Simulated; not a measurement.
## A computed series for Mg2FeH6: pressure series

Take Mg₂FeH₆ (space group Fm-3m, No. 225; a = 6.3440 Å) as the base.

Cell and atoms are relaxed at each pressure.

Level of theory: PBEsol/PAW, scalar-relativistic without spin-orbit coupling.

```
P (GPa)  V (Å³/atom)
-------  -----------
-1.98          7.271
-1.00          7.180
0.29           7.067
0.69           7.034
1.50           6.970
3.00           6.857
5.00           6.719
7.50           6.564
10.00          6.424
```

A third-order Birch–Murnaghan fit to these points gives V₀ = 7.09 Å³/atom, B₀ = 83 GPa and B₀′ = 3.9. At P = 10 GPa the volume is 90.6 % of V₀.

Between the base and P = 10 GPa the gap moves from 1.80 eV to 1.87 eV, a mean slope of 7.3 meV/GPa.

No symmetry-breaking start was tried, so stability is untested. In one run the seeded moments were lost during the SCF. No spin polarisation for Mg2FeH6.
